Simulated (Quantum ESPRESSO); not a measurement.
Checking a run of Quantum ESPRESSO on InBi (P4/nmm, 4 atoms in the cell). The aim is a self-consistent single point with DFT, LDA (PW92), plane waves, PseudoDojo standard norm-conserving (LDA) pseudopotentials.

Cell that was meant: a = 4.7424 Å, b = 4.7424 Å, c = 5.3003 Å, α = 90.00°, β = 90.00°, γ = 90.00°.

Part of the input:

```fortran
 ibrav = 0
 nat = 4
 ntyp = 2
 ecutwfc = 35
 occupations = 'smearing'
 smearing = 'marzari-vanderbilt'
 degauss = 0.019992
```

Output (repeated stretches shortened):

```
     Message from routine setup:
     using ibrav=0 with symmetry is DISCOURAGED, use correct ibrav instead
     G-vector sticks info
   [... lines left out ...]
        k(    1) = (   0.0000000   0.0000000   0.0000000), wk =   0.0200000
        k(    2) = (   0.0000000   0.0000000   0.2236882), wk =   0.0400000
        k(    3) = (   0.0000000   0.0000000  -0.4473764), wk =   0.0200000
   [... 15 lines left out ...]

     Dense  grid:    22497 G-vectors     FFT dimensions: (  36,  36,  40)

     Initial potential from superposition of free atoms

     starting charge      55.9928, renormalised to      56.0000

     negative rho (up, down):  6.250E-04 0.000E+00
     Self-consistent Calculation

     iteration #  1     ecut=    35.00 Ry     beta= 0.70

---- Real-time Memory Report at c_bands before calling an iterative solver
            81 MiB given to the printing process from OS
            47 MiB allocation reported by mallinfo(arena+hblkhd)
------------------

     Threshold (ethr) on eigenvalues was too large:
     Diagonalizing with lowered threshold

---- Real-time Memory Report at c_bands before calling an iterative solver
            88 MiB given to the printing process from OS
   [... lines left out ...]

---- Real-time Memory Report at c_bands before calling an iterative solver
            93 MiB given to the printing process from OS
            59 MiB allocation reported by mallinfo(arena+hblkhd)
------------------

     total energy              =    -588.69143745 Ry
     estimated scf accuracy    <          1.8E-09 Ry

     iteration # 10     ecut=    35.00 Ry     beta= 0.70

---- Real-time Memory Report at c_bands before calling an iterative solver
            93 MiB given to the printing process from OS
            60 MiB allocation reported by mallinfo(arena+hblkhd)
------------------
     End of self-consistent calculation

     the Fermi energy is    10.3924 ev

!    total energy              =    -588.69143745 Ry
     estimated scf accuracy    <          5.9E-11 Ry
     smearing contrib. (-TS)   =      -0.00028706 Ry
     internal energy E=F+TS    =    -588.69115039 Ry

     convergence has been achieved in  10 iterations

     Forces acting on atoms (cartesian axes, Ry/au):

     atom    1 type  1   force =     0.00000000    0.00000000    0.00002648
     atom    2 type  1   force =     0.00000000    0.00000000   -0.00002648
     atom    3 type  2   force =     0.00000000    0.00000000    0.00000000
     atom    4 type  2   force =     0.00000000    0.00000000   -0.00000000

     Total force =     0.000037     Total SCF correction =     0.000008
   [... lines left out ...]

          total   stress  (Ry/bohr**3)                   (kbar)     P=    -2373.14
  -0.01609116   0.00000000   0.00000000        -2367.09        0.00        0.00
   0.00000000  -0.01609116   0.00000000            0.00    -2367.09        0.00
   0.00000000   0.00000000  -0.01621445            0.00        0.00    -2385.23

   JOB DONE.
```

**Question.** Is this run sound? If not, what is wrong?

**Answer.** The run is not sound. The fault is an energy in the wrong unit. A bare number is read in the key's own unit, and eV, Ry (13.6 eV) and Ha (27.2 eV) lie far apart, so the setting ends up far from the one that was meant. To fix it, convert the value to the unit that the key expects. The run converged in 10 iterations without an error; against the sound input the free energy rises by 10.2 eV/atom, the pressure goes from -3.03 to -237.3 GPa and the largest force goes from 0.009 to 0.001 eV/Å. The full log also holds: “SCF correction compared to forces is large: reduce conv_thr to get better values”.

The sound input it was made from differs as follows (other fixes are possible):
```diff
- ecutwfc = 35
+ ecutwfc = 70
```

With that input, the run converged in 8 iterations: free energy E − TS -8050.1771 eV; Fermi level (on the code's own zero) 10.35 eV; pressure -3.03 GPa; largest force (vector length) 0.009 eV/Å (DFT, LDA (PW92), plane waves, PseudoDojo standard norm-conserving (LDA) pseudopotentials).

On the sound input: the starting cell comes from a database of computed structures (which also holds hypothetical and non-ambient phases and stackings), without a prior relaxation at this level. With a pressure of about -3 GPa the cell is away from its equilibrium volume at this level.
